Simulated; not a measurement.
Functionals compared on H on the 1x1 (10-10) surface of wurtzite GaN (cut with top plane Ga + N), one in a 2x1 cell, started at the site 'hollow Ga', in the program (plane waves, PAW). The structure was relaxed with PBE; the other rows are single points on it, each with its references at the same level. Cutoff 420 eV (500 eV for r2SCAN). The points keep PBE's geometry, so the relaxation of a polaron and the settling of charge on one site are left out.

Model: 33-atom slab, 9.3 Å thick at the start under the adsorbate (thin: gaps and levels are the slab's own), 3x4x1 mesh, Fermi-Dirac 0.01 eV, dipole correction, 16 atoms held, the rest relaxed; held to the start's symmetry, so lower structures may exist; spin-polarised, ending with about 0.8 μB a cell, a value that depends on the mesh; orders that need a larger cell were not tried, no spin-orbit, no U, no dispersion correction. The slab shows no gap on its mesh. At the end it is bonded to N. In PBE it is, or lies within 0.03 eV of, the lowest of the starts that converged. These notes are the PBE run's. r2SCAN: The program's check for a lower electronic state was not made. Adsorption energies are against ½ H2(g). A negative adsorption energy means that the adsorbate is more stable on the surface than in its reference.

A dash marks a value that is undefined for that row or was read on another mesh.

```
functional  adsorption energy (eV)  work function of the top face (eV)  rough cost of the single point
----------  ----------------------  ----------------------------------  ------------------------------
PBE                          -0.61                                4.02                               –
RPBE                    (withheld)                          (withheld)   around 8 core-minutes (rough)
r2SCAN                       -0.68                                   –         roughly 14 core-minutes
```

Question: Complete the blanks.

Answer: 
- RPBE, adsorption energy (eV): -0.54
- RPBE, work function of the top face (eV): 3.95

The program is a first-principles code.
